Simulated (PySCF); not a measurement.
PySCF 2.14.0, MP2 (frozen core)/def2-svp: Mg(F)(fmdH)(NH3)2 ([NH3]->[Mg]1(<-[NH3])([F])[NH]C=[NH]->1), 16 atoms. The geometry is a generated start, not checked to be a minimum at this level.

```yaml
task: mp2
basis: def2-svp
two_electron_scheme: exact four-centre integrals
frozen_core: true
mf.init_guess: minao (default)
mf.DIIS: CDIIS (default)
mf.diis_space: 8 (default)
mf.conv_tol: 1e-09 (default)
basis functions (reference run): 147
```

On 4 threads, 1 BLAS thread. Build: conda-forge: OpenMP (GNU), OpenBLAS with its own threads, libcint, Libxc. Single runs; times are not shown.

Values of mol.max_memory tried: 8000 MB, 4000 MB, 2000 MB, 1000 MB, 500 MB, 300 MB, 200 MB.

Question: What happens as the memory setting falls?

Answer: It runs down to 200 MB, the lowest tried, with the same result. At 8000 MB: SCF integrals in memory, transformation in memory. From 500 MB down: direct SCF, transformation through a file.

```
mol.max_memory                                               path  peak memory
--------------  -------------------------------------------------  -----------
8000 MB         SCF integrals in memory, transformation in memory     0.80 GiB
4000 MB         SCF integrals in memory, transformation in memory     0.80 GiB
2000 MB         SCF integrals in memory, transformation in memory     0.80 GiB
1000 MB         SCF integrals in memory, transformation in memory     0.80 GiB
500 MB                  direct SCF, transformation through a file     0.58 GiB
300 MB                  direct SCF, transformation through a file     0.58 GiB
200 MB                  direct SCF, transformation through a file     0.59 GiB
```

Peak memory is the kernel's count for the largest process, libraries included and scratch files not. The peak passes the setting at 500 MB, 300 MB, 200 MB: it is no hard cap. MP2's transformation through a file may take 2000 MB even at lower settings.
